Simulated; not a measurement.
# A computed series for ZnGeP2: response to strain

The reference is ZnGeP2 in the chalcopyrite structure (space group I-42d, No. 122; a = 5.3740 Å, c = 10.6255 Å). Axes: x, y, z lie along a, b, c of the conventional cell.

Strains are applied to the cell and any free atomic positions relax; under biaxial strain the out-of-plane vector relaxes too.

All numbers come from LDA, PAW, 420 eV (spin-orbit coupling left out).

| biaxial strain, plane normal [001], relaxed out of plane (%) | out-of-plane strain (%) |
|---|---|
| 0 | 0.00 |
| 0.75 | ? |
| 1.5 | -1.41 |
| 2.25 | -2.12 |
| 3 | -2.85 |

Fit ε⊥ = −νε + γε² (strains in %) to the rows shown and predict the withheld row.

Least squares on the printed values gives ν = 0.93 (the biaxial Poisson response) and γ = -0.008 (largest residual 0.00 %); this predicts -0.70 %, and the run gives -0.71 %, in agreement.

No phonon test of stability was made.
